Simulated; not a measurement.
The starting structures come from a database of crystals and need not be the phases stable at ambient conditions.

 Where the default PAW files enter, the runs use the earlier of the program's two default sets.

Input:

```
LiNbO3
1.0
    5.26944     0.00000     0.00000
    2.63472     4.87763     0.00000
    2.63472     1.42318     4.33587
Li Nb O
2 2 6
Direct
  0.25000   0.25000   0.25000
  0.75000   0.75000   0.75000
  0.50000   0.50000   0.50000
  0.00000   0.00000   0.00000
  0.75000   0.75000   0.12964
  0.25000   0.25000   0.87037
  0.37037   0.75000   0.75000
  0.62963   0.25000   0.25000
  0.12964   0.75000   0.37036
  0.87037   0.25000   0.62963
```

Space group of this cell: R-3c, the centrosymmetric paraelectric phase found at high temperature, not the ferroelectric R3c phase of ambient conditions. The cell is taken as given; by r2SCAN its mean pressure is -9.4 GPa.

The current runs along the normal of the first two printed vectors, the (101) plane of the conventional hexagonal cell. All runs by the program, plane waves and PAW, without spin-orbit coupling; the base is r2SCAN.

| run | mean pressure (GPa) | gap (eV) | mid-gap κ (1/Å) |
|---|---|---|---|
| base | -9.4 | 2.81 | 0.313 |
| all lengths scaled by 0.98 | 3.4 | 3.04 | 0.321 |
| all lengths scaled by 1.02 | -18.9 | 2.58 | 0.304 |
| lda in place of r2scan | -14.8 | 2.37 | 0.279 |
| lengths across the current scaled by 0.98, ions clamped | -1.3 | ? | ? |
| lengths across the current scaled by 1.02, ions clamped | -15.9 | 2.64 | 0.308 |
| lengths along the current scaled by 0.97, ions clamped | -3.2 | 2.88 | 0.319 |
| lengths along the current scaled by 1.03, ions clamped | -14.5 | ? | ? |
| pbesol in place of r2scan | -10.1 | ? | ? |

Question: Some entries are withheld; supply them.

Answer: 
- lengths across the current scaled by 0.98, ions clamped, gap (eV): 2.96
- lengths across the current scaled by 0.98, ions clamped, mid-gap κ (1/Å): 0.320
- lengths along the current scaled by 1.03, ions clamped, gap (eV): 2.69
- lengths along the current scaled by 1.03, ions clamped, mid-gap κ (1/Å): 0.311
- pbesol in place of r2scan, gap (eV): 2.39
- pbesol in place of r2scan, mid-gap κ (1/Å): 0.281
